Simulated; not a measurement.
# Effect of biaxial strain −0.64 %, plane normal [110], relaxed out of plane on CdTe

Start from CdTe in the zinc blende structure (space group F-43m, No. 216; a = 6.619 Å). Axes: x, y, z lie along the cube axes.

Modification: compressive biaxial strain of 0.64 % in the plane normal to [110], as in epitaxy on a mismatched substrate; the out-of-plane cell vector and the atoms relax.

All numbers come from DFT with PBE, PAW potentials and a 420 eV plane-wave cutoff, without spin-orbit coupling, earlier PAW set. Settings: 9×9×9 k-points, 0.05 eV Fermi–Dirac smearing.

```json
[
 {"quantity": "energy relative to the base (free energy F)", "base": "0 meV/atom", "changed": "+0.6 meV/atom", "shift": "+0.6 meV/atom"},
 {"quantity": "pressure (mean of the normal stresses, compression positive)", "base": "0.00 GPa", "changed": "0.26 GPa", "shift": "+0.26 GPa"},
 {"quantity": "band gap", "base": "0.58 eV", "changed": "0.58 eV", "shift": "0.00 eV"},
 {"quantity": "gap character", "base": "direct at Γ", "changed": "direct at Γ", "shift": "–"},
 {"quantity": "electron mass", "base": "0.053 mₑ (at Γ)", "changed": "0.054 mₑ (at Γ)", "shift": "–"},
 {"quantity": "valence-band top at Γ (three highest levels, from the VBM)", "base": "0.00, 0.00, 0.00 eV", "changed": "0.00, -0.01, -0.06 eV", "shift": "–"},
 {"quantity": "valley order (the lowest conduction-band minima on the path, energy above the VBM, named in the base's zone)", "base": "Γ 0.58 eV; L along ⟨111⟩ 1.76 eV", "changed": "Γ 0.58 eV; L along [1-11] 1.70 eV; L along [111] 1.78 eV", "shift": "–"},
 {"quantity": "out-of-plane strain", "base": "–", "changed": "+0.56 %", "shift": "–"}
]
```

Final structure (turned so that z lies along the plane normal):

```yaml
crystal:
  lattice:
    - [4.65010, 0.00000, 0.00000]
    - [0.00000, 6.57624, 0.00000]
    - [2.32505, 3.28812, 2.35322]
  atoms:
    - { symbol: Te, position: [0.50000, 0.25115, 0.00000] }
    - { symbol: Cd, position: [0.00000, 0.99885, 0.00000] }
```

With Te present, leaving out spin-orbit coupling can change the band edges. Masses are band curvatures over ±0.01 Å⁻¹ around the edge. Stability against distortions was not tested. k-point labels follow each cell's own Brillouin zone.
